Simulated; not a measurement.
Consider LiBr in the rock salt structure (space group Fm-3m, No. 225; a = 5.511 Å). Axes: x, y, z lie along the cube axes.

(Cell as relaxed with PBE.)

Levels (PAW): PBE (420 eV, no spin-orbit coupling); PBEsol (420 eV, scalar-relativistic without spin-orbit coupling).

Each level relaxes its own structure.

```
base                         PBE       PBEsol
-------------------  -----------  -----------
volume per atom         20.92 Å³     19.81 Å³
lattice parameter a  10.414 bohr  10.226 bohr
band gap                 4.91 eV      4.98 eV
```

Perturbation: a free-standing slab of 4 layers (8 atoms, 2 a layer) is cut normal to the z axis, with 15 Å of vacuum and the in-plane cell held at bulk.

| quantity | PBE | PBEsol |
|---|---|---|
| excess energy per area of both faces (slab less bulk energy over the cell's area: twice a surface energy) | 0.19 J/m² | ? |
| band gap | 4.86 eV | ? |
| gap character | indirect, Γ–X (57 % along) → Γ | ? |

Question: Predict the PBEsol column.

Answer: 
- excess energy per area of both faces (slab less bulk energy over the cell's area: twice a surface energy), PBEsol: 0.29 J/m²
- band gap, PBEsol: 4.92 eV
- gap character, PBEsol: indirect, Γ–X (57 % along) → Γ

PBE's excess energy per area of both faces lies 0.10 J/m² below PBEsol's; PBE's band gap lies 0.06 eV below PBEsol's; the two agree on the gap character. Neither level is exact; PBEsol is the comparison here, not a measurement.

The excess energy carries the mismatch between the slab's and the bulk's meshes. No phonon test of stability was made. Labels are those of the standard path for the cell's own space group.
